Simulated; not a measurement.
Start of a relaxation of (Al,Si)(P,Si) alloy cell AlPSi6 (zinc blende start), prepared with a machine-learned potential:

```xyz
16
Lattice="-0.0052 5.4904 5.4932 5.4864 -0.0019 5.4899 5.4848 5.4856 -0.0003" Properties=species:S:1:pos:R:3 pbc="T T T"
Si     0.0086    -0.0060    -0.0115
Si     2.7434     2.7420    -0.0005
Si     2.7579    -0.0163     2.7332
Si     5.4813     2.7480     2.7477
Si    -0.0146     2.7685     2.7509
Si     2.7374     5.4783     2.7530
Al     2.7430     2.7783     5.4829
Al     5.4647     5.4694     5.4971
Si     1.3823     1.3650     1.3577
Si     4.1118     4.1126     1.3709
Si     4.1601     1.3291     4.0749
Si     6.8976     4.0663     4.0800
P      1.3360     4.1534     4.0842
Si     4.0636     6.9034     4.0877
P      4.1096     4.1190     6.9436
Si     6.8471     6.8589     6.9621
```

All values below come from PBE (plane waves to 420 eV, PAW). Scalar-relativistic, without spin–orbit coupling. Its k-point mesh 4×4×4, Fermi–Dirac width 0.01 eV.

Held fixed: nothing of the cell; free forces relaxed under 0.03 eV/Å.

**Question.** What does it relax into, and how much energy is released?

**Answer.** The energy falls by 0.208 eV, and the end has space group P1.

```xyz
16
Lattice="-0.0150 5.4898 5.5191 5.4871 -0.0024 5.5066 5.4845 5.4746 0.0001" Properties=species:S:1:pos:R:3 pbc="T T T"
Si    -0.0185     0.0072    -0.0305
Si     2.7424     2.7540    -0.0387
Si     2.7682    -0.0331     2.7727
Si     5.5153     2.7280     2.7466
Si    -0.0443     2.7430     2.7640
Si     2.7138     5.5235     2.7315
Al     2.7421     2.7279     5.5488
Al     5.4946     5.4684     5.5416
Si     1.4064     1.3663     1.3496
Si     4.1103     4.0839     1.3831
Si     4.1436     1.3763     4.0850
Si     6.8576     4.0845     4.1127
P      1.3471     4.1468     4.1110
Si     4.0727     6.8454     4.1612
P      4.1131     4.1270     6.9506
Si     6.8192     6.8607     6.9400
```
